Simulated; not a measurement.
```xyz
2
Lattice="4.4211 0.0000 0.0000 2.2105 3.8287 0.0000 2.2105 -1.2762 3.6997" Properties=species:S:1:pos:R:3 pbc="T T T"
Ba     0.0000     0.0000     0.0000
S      2.2105     1.2762     1.8499
```

No spin polarisation.

The values are results of an electronic-structure code, PBEsol, PAW, cutoff 420 eV, spin-orbit coupling left out, not measurements. Settings: 9×9×9 k-points, 0.05 eV Fermi–Dirac smearing.

Question: Predict the in-plane stress and gap character.

Answer: The mean in-plane stress (compression positive) is +0.9 GPa. The gap character comes out as indirect, Γ → F.

The cells carry an imposed strain or load. No phonon test of stability was made. The cell was made from BaS in the rock salt structure (space group Fm-3m, No. 225) by this change: biaxial strain −1.25 %, plane normal [111], relaxed out of plane.
